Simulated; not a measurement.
Base system: Ca in the fcc (Cu type) structure (space group Fm-3m, No. 225; a = 5.456 Å; relaxed with 0.1 eV smearing). Axes: x, y, z lie along the cube axes.

Method: PBEsol (PAW; 420 eV plane waves; scalar-relativistic without spin-orbit coupling).

Now apply this change: the cell is stretched by 3.00 % along z with no lateral relaxation, atoms relaxed at fixed cell.

Task: Predict the stress tensor and what it implies for the stiffness.

Result: Stress of the strained cell less that of the base (GPa, compression positive):
```
   -0.4     0.0     0.0
    0.0    -0.4     0.0
    0.0     0.0    -0.7
```

Then −Δσ_ii/ε with ε = 0.0300 gives secant stiffness values (nonlinear terms included at this strain): C33 ≈ 23 GPa, C13 ≈ 14 GPa and C23 ≈ 14 GPa.

Stability against distortions was not tested.
